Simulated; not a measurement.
# (CdS)6/(KF)6 rock salt (001) superlattice on CdS (CdS held in this type, which need not be the stable form)

A (001) superlattice of 6 layers of CdS and 6 of KF (both in the rock salt type), in-plane lattice that of CdS; the cell holds Cd6S6K6F6 (CdS held in this type, which need not be the stable form). Offsets are the edge of KF less that of CdS.

Methods: PBE (plane waves to 420 eV, PAW); HSE06 (plane waves to 420 eV, PAW); HSE06 with spin-orbit coupling (plane waves to 420 eV, PAW). Geometries and values that name no level are of the first. Values not marked SOC have no spin–orbit coupling; PBE gaps are too small against experiment. Its k-point mesh 8×8×1, Fermi–Dirac width 0.01 eV. HSE06 ran on meshes of its own (4×4×1, 5×5×4); its edges and gaps are taken over the mesh and over extra points off it, mostly where PBE has its edges.

```
Item                                                                                      Value
------------------------------------------------------------------------  ---------------------
period                                                                                  33.18 Å
in-plane lattice vector                                                                 3.886 Å
strain of bulk KF held on this lattice, in plane and along the normal     +1.39 %, then -0.64 %
PBE gap of the superlattice over the mesh and listed points off it                      0.37 eV
HSE06 gap of the superlattice over the mesh and listed points off it                    1.32 eV
HSE06+SOC gap of the superlattice over the mesh and listed points off it                1.31 eV
valence offset, KF less CdS (PBE)                                                      -2.66 eV
valence offset, KF less CdS (HSE06 edges on the PBE line-up)                           -3.62 eV
```

```
CELL_PARAMETERS angstrom
      3.88570     0.00000     0.00000
      0.00000     3.88570     0.00000
      0.00000     0.00000    33.18193
ATOMIC_POSITIONS crystal
  Cd 0.00000 0.00000 0.00518
  S  0.50000 0.50000 0.00517
  Cd 0.50000 0.50000 0.08663
  S  0.00000 0.00000 0.08715
  Cd 0.00000 0.00000 0.17010
  S  0.50000 0.50000 0.16978
  Cd 0.50000 0.50000 0.25243
  S  0.00000 0.00000 0.25276
  Cd 0.00000 0.00000 0.33590
  S  0.50000 0.50000 0.33539
  Cd 0.50000 0.50000 0.41735
  S  0.00000 0.00000 0.41737
  K  0.00000 0.00000 0.50961
  F  0.50000 0.50000 0.50636
  K  0.50000 0.50000 0.58921
  F  0.00000 0.00000 0.59007
  K  0.00000 0.00000 0.67080
  F  0.50000 0.50000 0.67050
  K  0.50000 0.50000 0.75173
  F  0.00000 0.00000 0.75204
  K  0.00000 0.00000 0.83333
  F  0.50000 0.50000 0.83246
  K  0.50000 0.50000 0.91292
  F  0.00000 0.00000 0.91617
```
